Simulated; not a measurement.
Starting geometry of a relaxation of a model of amorphous Ti38Si38 on silicon (001), as a machine-learned potential (CHGNet) left it. It is a model cell: composition and starting density were chosen by hand.

```
CELL_PARAMETERS angstrom
     10.94000     0.00000     0.00000
      0.00000    10.94000     0.00000
      0.00000     0.00000    24.31900
ATOMIC_POSITIONS crystal
  Si 0.15561 0.14757 0.00001
  Si 0.34129 0.25111 0.96794
  Si 0.16084 0.62390 0.99554
  Si 0.41888 0.92234 0.99920
  Si 0.69951 0.24568 0.92410
  Si 0.92307 0.23102 0.94139
  Si 0.59753 0.62330 0.00152
  Si 0.87534 0.89216 0.99869
  Si 0.01040 0.26389 0.05604
  Si 0.25639 0.00306 0.05521
  Si 0.00411 0.75010 0.05148
  Si 0.24203 0.49237 0.06163
  Si 0.47900 0.23722 0.05431
  Si 0.73550 0.02408 0.04962
  Si 0.48680 0.75161 0.06026
  Si 0.72727 0.51015 0.05979
  Si 0.11706 0.37948 0.12242
  Si 0.36649 0.12600 0.11998
  Si 0.12045 0.87464 0.11419
  Si 0.36394 0.62505 0.12145
  Si 0.60882 0.37549 0.11500
  Si 0.86771 0.13312 0.11239
  Si 0.62184 0.88247 0.11025
  Si 0.86773 0.63042 0.11399
  Si 0.99025 0.00386 0.17430
  Si 0.24088 0.25320 0.18016
  Si 0.98919 0.50519 0.17853
  Si 0.24108 0.75289 0.17836
  Si 0.49526 0.00419 0.17627
  Si 0.74081 0.25521 0.17439
  Si 0.49165 0.50185 0.17857
  Si 0.74570 0.75566 0.17433
  Si 0.11418 0.13020 0.23869
  Si 0.36665 0.38065 0.23980
  Si 0.11533 0.63071 0.24009
  Si 0.36872 0.88090 0.23777
  Si 0.61889 0.13048 0.23646
  Si 0.86549 0.38160 0.23867
  Si 0.62040 0.63133 0.23805
  Si 0.86750 0.88040 0.23547
  Si 0.99085 0.25617 0.30038
  Si 0.24016 0.00925 0.29817
  Si 0.99130 0.75691 0.29988
  Si 0.24071 0.50781 0.30107
  Si 0.49150 0.25868 0.29828
  Si 0.74404 0.00593 0.29752
  Si 0.49450 0.75778 0.29846
  Si 0.74450 0.50924 0.29975
  Si 0.11757 0.38212 0.36418
  Si 0.36311 0.13653 0.35933
  Si 0.11531 0.88667 0.35774
  Si 0.36576 0.63757 0.35890
  Si 0.61477 0.38520 0.35755
  Si 0.86690 0.13057 0.36003
  Si 0.61831 0.88397 0.35893
  Si 0.87216 0.63549 0.36455
  Si 0.99408 0.00629 0.42658
  Si 0.24169 0.25686 0.42533
  Si 0.99810 0.50648 0.42586
  Si 0.24109 0.77076 0.41434
  Si 0.49071 0.01375 0.41587
  Si 0.73446 0.25641 0.41596
  Si 0.48573 0.51270 0.41776
  Si 0.73981 0.76479 0.42780
  Si 0.10942 0.12999 0.49163
  Si 0.36476 0.38977 0.48281
  Si 0.12295 0.57767 0.50489
  Si 0.36513 0.89071 0.47235
  Si 0.59805 0.14486 0.47977
  Si 0.85711 0.38126 0.47299
  Si 0.59703 0.64731 0.48124
  Si 0.83712 0.91619 0.48568
  Ti 0.28509 0.99489 0.80844
  Ti 0.76628 0.09591 0.55316
  Ti 0.89885 0.41838 0.77662
  Ti 0.48278 0.89917 0.88787
  Ti 0.12965 0.85219 0.63806
  Ti 0.23940 0.95881 0.93470
  Ti 0.94235 0.63060 0.66865
  Ti 0.82114 0.19443 0.83902
  Ti 0.52581 0.30824 0.55633
  Ti 0.38198 0.71060 0.96058
  Ti 0.37176 0.89629 0.58150
  Ti 0.22899 0.34969 0.70790
  Ti 0.60534 0.03744 0.77043
  Ti 0.70513 0.77685 0.71230
  Ti 0.67736 0.60670 0.81285
  Ti 0.45252 0.77135 0.77469
  Ti 0.78279 0.72587 0.55292
  Ti 0.45905 0.40852 0.66480
  Ti 0.16883 0.74858 0.75153
  Ti 0.26069 0.45656 0.57733
  Ti 0.58936 0.89170 0.50285
  Ti 0.16375 0.18626 0.89172
  Ti 0.93280 0.04901 0.66220
  Ti 0.39887 0.69252 0.65950
  Ti 0.92889 0.48166 0.56681
  Ti 0.64087 0.85577 0.98914
  Ti 0.35251 0.11872 0.50531
  Ti 0.12731 0.38393 0.96524
  Ti 0.63743 0.14522 0.65974
  Ti 0.45602 0.42856 0.79934
  Ti 0.86400 0.95673 0.78816
  Ti 0.66367 0.34939 0.74013
  Ti 0.14534 0.87645 0.50988
  Ti 0.19075 0.43420 0.82737
  Ti 0.05633 0.18601 0.78156
  Ti 0.67439 0.55017 0.63156
  Ti 0.55465 0.10620 0.97445
  Ti 0.35716 0.65360 0.48881
  Si 0.69252 0.39402 0.84652
  Si 0.55908 0.57740 0.72432
  Si 0.56234 0.22128 0.83032
  Si 0.93640 0.91502 0.57418
  Si 0.32250 0.23547 0.61286
  Si 0.01347 0.70484 0.57001
  Si 0.27895 0.78387 0.85643
  Si 0.31280 0.90558 0.70359
  Si 0.31810 0.56073 0.74150
  Si 0.17933 0.58677 0.66067
  Si 0.47463 0.54709 0.57516
  Si 0.08435 0.53333 0.74692
  Si 0.58196 0.77268 0.60243
  Si 0.24387 0.70072 0.57644
  Si 0.29352 0.23423 0.80062
  Si 0.73728 0.92776 0.62691
  Si 0.89832 0.67547 0.77470
  Si 0.53116 0.06874 0.57284
  Si 0.43804 0.62338 0.86178
  Si 0.05651 0.99712 0.84880
  Si 0.61303 0.70426 0.90970
  Si 0.81667 0.16676 0.73648
  Si 0.21912 0.58775 0.90251
  Si 0.00183 0.27481 0.68953
  Si 0.84960 0.41990 0.66991
  Si 0.95055 0.24560 0.54028
  Si 0.45942 0.22355 0.73203
  Si 0.00676 0.02501 0.94503
  Si 0.19134 0.05883 0.58427
  Si 0.70388 0.48609 0.52971
  Si 0.73643 0.31927 0.60095
  Si 0.94802 0.83648 0.70935
  Si 0.10356 0.98012 0.73635
  Si 0.39539 0.12204 0.88870
  Si 0.00083 0.34574 0.86712
  Si 0.52658 0.91746 0.67901
  Si 0.68001 0.02729 0.87889
  Si 0.66368 0.83990 0.81963
```

The numbers are results of PBE, scalar-relativistic without spin-orbit coupling (plane waves to 420 eV, PAW), not measurements. Sampling: the zone centre alone; Fermi-Dirac width 0.05 eV; no spin polarisation. One k-point is coarse where levels lie close to the Fermi energy, as here: forces can move by some tenths of an eV/Å on a denser mesh. The cell may change along c alone.

Cut-offs for bonds: Si-Si 2.74 Å, Si-Ti 3.24 Å, Ti-Ti 3.86 Å.

**Question.** What does the relaxation do?

**Answer.** The energy falls by 99 meV/atom in 43 steps, and the largest force component goes from 1.15 to 0.010 eV/Å. The run converged. The volume changes by -7.8 %, to 2683.4 Å³ (the energy change holds a step of up to some meV/atom where a fresh plane-wave basis is taken at the new cell). Stress components of up to 3.2 GPa stay. Mean coordination at one set of cut-offs (metal atoms count anions alone where O, N, F or Cl are present; crystal and film together): Si 5.59 to 5.84, Ti 12.50 to 13.16. A later run seeded with moments kept them.

**Question.** Which 12 atoms move most, and how (Å, apart from the cell's own change and a common shift)?

**Answer.** 
```csv
atom,dx,dy,dz
Si6,-0.28,1.89,1.06
Si133,-1.74,-0.11,-0.31
Si134,0.87,0.43,-1.32
Si2,0.33,0.41,-1.30
Si5,0.96,-0.23,0.96
Ti85,-1.23,-0.38,0.35
Si113,0.94,-0.51,-0.65
Ti75,0.04,0.68,0.62
Si122,0.11,-0.89,-0.09
Si127,-0.48,0.59,0.45
Ti73,-0.48,-0.56,0.29
Si117,-0.27,-0.70,0.24
```
